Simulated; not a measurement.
The parent structure is a 12-atom supercell of ZrB$_{2}$ (space group P6/mmm, No. 191) at its relaxed geometry.

```yaml
crystal:
  lattice:
    - [6.33540, 0.00000, 0.00000]
    - [-3.16770, 5.48662, 0.00000]
    - [3.16770, 5.48662, 3.55026]
  atoms:
    - { symbol: Zr, position: [0.00000, 0.00000, 0.00000] }
    - { symbol: Zr, position: [0.00000, 0.50000, 0.00000] }
    - { symbol: Zr, position: [0.50000, 0.00000, 0.00000] }
    - { symbol: Zr, position: [0.50000, 0.50000, 0.00000] }
    - { symbol: B, position: [0.66667, 0.83333, 0.50000] }
    - { symbol: B, position: [0.66667, 0.33333, 0.50000] }
    - { symbol: B, position: [0.16667, 0.83333, 0.50000] }
    - { symbol: B, position: [0.16667, 0.33333, 0.50000] }
    - { symbol: B, position: [0.83333, 0.66667, 0.50000] }
    - { symbol: B, position: [0.83333, 0.16667, 0.50000] }
    - { symbol: B, position: [0.33333, 0.66667, 0.50000] }
    - { symbol: B, position: [0.33333, 0.16667, 0.50000] }
```

The values are results of r2SCAN, no SOC, not measurements.

For the base:

| Property | Result |
|---|---|
| Pressure | 0.0 GPa |
| Mean distance from the defect site to its nearest host atoms | 1.83 Å |

Modification: one B atom is replaced by Hg, atoms relaxed at fixed cell, starting from a slightly rattled geometry.

Tabulated Pauling electronegativity and covalent radius: B 2.04, 0.84 Å; Hg 2.00, 1.32 Å.

### Question
How does this affect the largest displacement of a host atom from its site in the perfect cell, pressure and mean distance from the defect site to its nearest host atoms?

### Answer
The largest displacement of a host atom from its site in the perfect cell is 0.22 Å; the pressure goes from zero to 40.2 GPa; the mean distance from the defect site to its nearest host atoms grows by 0.22 Å, from 1.83 Å to 2.05 Å.

In so small a cell the defect repeats every few ångströms: this is an ordered compound, not a dilute defect. All final runs are without spin polarisation. The defect cell is not spin-polarised.
